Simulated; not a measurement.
Data:

```yaml
crystal:
  lattice:
    - [3.40734, 0.00000, 0.00000]
    - [0.00000, 3.40734, 0.00000]
    - [1.70367, -1.70367, 2.32321]
  atoms:
    - { symbol: Na, position: [0.00000, 0.00000, 0.00000] }
    - { symbol: F, position: [0.50000, 0.50000, 0.00000] }
```

No spin polarisation.

All numbers come from PBE (PAW, without spin-orbit coupling). Γ-centred 12×12×12 mesh, Fermi–Dirac width 0.05 eV.

Q: Predict the gap character and pressure.

A: The gap character is direct at Γ and the pressure (mean of the normal stresses, compression positive) is -1.42 GPa.

The cells carry an imposed strain or load. No phonon test of stability was made. The cell was made from NaF in the rock salt structure (space group Fm-3m, No. 225) by this change: biaxial strain +2.50 %, plane normal [001], relaxed out of plane.
